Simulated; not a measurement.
## Ge: response to strain

Base system: Ge in the diamond structure (space group Fd-3m, No. 227; a = 5.673 Å). Axes: x, y, z lie along the cube axes.

Strains are applied to the cell and any free atomic positions relax; under biaxial strain the out-of-plane vector relaxes too, while under uniaxial strain the other cell strains are held at zero.

Method: plane-wave PAW DFT at the r2SCAN level (unnamed code 500 eV), no spin-orbit coupling, earlier PAW set.

Notes on the quantities. energy relative to the base: free energy F.

```tsv
change	volume per atom	energy relative to the base	band gap
base	22.82 Å³	0 meV/atom	0.37 eV
biaxial strain +1.04 %, plane normal [001], relaxed out of plane	23.13 Å³	+2.1 meV/atom	0.14 eV
biaxial strain +1.53 %, plane normal [001], relaxed out of plane	23.27 Å³	+4.4 meV/atom	zero
biaxial strain +0.76 %, plane normal [110], relaxed out of plane	23.11 Å³	+1.4 meV/atom	0.18 eV
biaxial strain +3.67 %, plane normal [110], relaxed out of plane	24.23 Å³	+30 meV/atom	zero
biaxial strain −2.08 %, plane normal [111], relaxed out of plane	22.04 Å³	+12 meV/atom	0.35 eV
biaxial strain +1.59 %, plane normal [111], relaxed out of plane	23.43 Å³	+6.1 meV/atom	zero
isotropic strain −0.27 %	22.63 Å³	+0.4 meV/atom	0.44 eV
uniaxial strain ε_xx = +4.28 %	23.79 Å³	+16 meV/atom	zero
uniaxial strain ε_yy = −3.65 %	21.99 Å³	+12 meV/atom	0.29 eV
```

A case with no gap was solved on a k-mesh chosen for an insulator, which is coarse for it. Whether these cells are dynamically stable was not tested. Gaps under 0.05 eV, about the width of the smearing, are given as zero. All the gaps here, zero ones included, can change with the level of theory. At this level the gap of unstrained Ge is direct at Γ, whereas real germanium has an indirect gap, with its conduction band minimum at L.
